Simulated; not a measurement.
Starting structure for a constructed model of the (111)A surface of zinc-blende AlAs, Al-terminated, 2x2 Al adatom at H3 (bottom of the slab: 3 H on 4 bottom sites).

```
CELL_PARAMETERS angstrom
      8.10148     0.00000     0.00000
     -4.05074     7.01609     0.00000
      0.00000     0.00000    29.50000
ATOMIC_POSITIONS crystal
  As 0.00000 0.00000 0.32834
  As 0.50000 0.00000 0.32834
  As 0.00000 0.50000 0.32834
  As 0.50000 0.50000 0.32834
  Al 0.33333 0.16667 0.35637
  Al 0.83333 0.16667 0.35637
  Al 0.33333 0.66667 0.35637
  Al 0.83333 0.66667 0.35637
  As 0.33333 0.16667 0.44046
  As 0.83333 0.16667 0.44046
  As 0.33333 0.66667 0.44046
  As 0.83333 0.66667 0.44046
  Al 0.16667 0.33333 0.46849
  Al 0.66667 0.33333 0.46849
  Al 0.16667 0.83333 0.46849
  Al 0.66667 0.83333 0.46849
  As 0.16667 0.33333 0.55258
  As 0.66667 0.33333 0.55258
  As 0.16667 0.83333 0.55258
  As 0.66667 0.83333 0.55258
  Al 0.00000 0.00000 0.58061
  Al 0.50000 0.00000 0.58061
  Al 0.00000 0.50000 0.58061
  Al 0.50000 0.50000 0.58061
  As 0.00000 0.00000 0.66469
  As 0.50000 0.00000 0.66469
  As 0.00000 0.50000 0.66469
  As 0.50000 0.50000 0.66469
  Al 0.33333 0.16667 0.69272
  Al 0.83333 0.16667 0.69272
  Al 0.33333 0.66667 0.69272
  Al 0.83333 0.66667 0.69272
  H  0.00000 0.00000 0.27546
  H  0.50000 0.00000 0.27546
  H  0.00000 0.50000 0.27546
  Al 0.16667 0.33333 0.72454
```

Computed with PBE (plane waves to 420 eV, PAW).

Set-up: 36 atoms, 13.2 Å thick at the start with caps and adatoms (thin: gaps and levels are the slab's own); mesh 3x3x1; 0.025 eV smearing; dipole correction on; 8 atoms held, the rest relaxed; held to the start's symmetry, so lower structures may exist; no spin, no spin-orbit, no U. Held atoms (counted from 1): 9, 10, 11, 12, 13, 14, 15, 16.

Task: Which atoms move most when this structure relaxes, how far, and what energy is gained?

Result: the energy falls by 2.00 eV. In PBE it lies 0.07 eV a 1x1 cell over the lowest computed structure of the same composition (2x2 Al adatom at T4). Moves over a fifth of the largest (Å, atoms counted from 1):

| atom | Δx | Δy | Δz |
|---|---|---|---|
| Al32 | 0.00 | 0.00 | -0.70 |
| Al36 | 0.00 | 0.00 | 0.68 |
| As4 | 0.00 | 0.00 | -0.35 |
| As26 | 0.00 | 0.00 | 0.28 |
| Al29 | -0.05 | 0.03 | 0.22 |
| Al30 | 0.05 | 0.03 | 0.22 |
| Al31 | 0.00 | -0.06 | 0.22 |
| H33 | -0.03 | 0.01 | 0.20 |
| H34 | 0.03 | 0.02 | 0.20 |
| H35 | 0.00 | -0.03 | 0.20 |
| Al5 | 0.00 | 0.19 | 0.00 |
| Al7 | 0.16 | -0.09 | 0.00 |
| Al8 | -0.16 | -0.09 | -0.01 |
| As1 | 0.03 | -0.02 | 0.16 |
| As3 | 0.00 | 0.03 | 0.16 |
| Al22 | 0.00 | 0.00 | 0.17 |
| As2 | -0.03 | -0.02 | 0.16 |

Path of the relaxation:

```json
[
 {"step": "1", "E − E_final (eV)": "2.002"},
 {"step": "2", "E − E_final (eV)": "1.109"},
 {"step": "3", "E − E_final (eV)": "0.506"},
 {"step": "4", "E − E_final (eV)": "0.171"},
 {"step": "5", "E − E_final (eV)": "0.062"},
 {"step": "6", "E − E_final (eV)": "0.003"},
 {"step": "7", "E − E_final (eV)": "0.000"},
 {"step": "8", "E − E_final (eV)": "0.000"}
]
```
